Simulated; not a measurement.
# Element substitutions in CsSnBr3

Consider CsSnBr3 in the cubic perovskite structure (space group Pm-3m, No. 221; a = 5.7645 Å).

Each row replaces one element on all its sites; cell and atoms are relaxed.

Calculations: unnamed code, PBEsol, PAW, cutoff 420 eV, no spin-orbit coupling.

| change | band gap | density |
|---|---|---|
| base | 0.22 eV | 4.26 g/cm³ |
| Cs → H | zero | 3.70 g/cm³ |
| Cs → Na | ? | ? |
| Sn → Al | zero | ? |

Question: Complete the table.

Answer: 
- Cs → Na, band gap: 0.13 eV
- Cs → Na, density: 3.38 g/cm³
- Sn → Al, density: 4.32 g/cm³

Stability against distortions was not tested. As relaxed here, SnHBr3, NaSnBr3 and CsAlBr3 are hypothetical phases, not in the database extracts checked. The final runs are not spin-polarised. An odd electron count without spin: CsAlBr3. Many cubic perovskites are stable only at high temperature; tilts and polar distortions were not tested. A zero or small gap of CsSnBr3 and NaSnBr3 can be the functional's error rather than a property of the material.
